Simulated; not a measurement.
F on the 1x1 (111) surface of fcc Al, one in a 2x2 cell, energies for each (28.3 Å²). Energies are against ½ F2(g), without zero-point or thermal terms; each row is named by its start.

The numbers are results of PBE (plane waves to 420 eV, PAW), not measurements.

Model: slab of 16 Al atoms, 7.0 Å thick at the start under the adsorbate (thin: gaps and levels are the slab's own), 6x6x1 mesh, Fermi-Dirac 0.1 eV, dipole correction, 8 atoms held, the rest relaxed; each run with such symmetry as its start has; no spin, no spin-orbit, no U, no dispersion correction.

A negative adsorption energy means that the adsorbate is more stable on the surface than in its reference. Heights count from the host atoms within 0.3 Å of the top one.

```tsv
starting site	E_ads (eV)	height (Å)	nearest host atom (Å)	bonded to	Δ work function (eV)	lateral drift (Å)
top Al	-4.01	1.69	Al 1.69	Al	1.63	0.0
hollow Al-Al-Al over Al at depth 2.3 Å	-3.55	1.37	Al 2.14	3 Al	0.16	0.0
hollow Al-Al-Al over Al at depth 4.6 Å	-3.70	1.22	Al 2.10	3 Al	-0.05	0.0
bridge Al-Al (span 2.9 Å)	-3.85	1.42	Al 1.94	2 Al	0.16	0.1
```
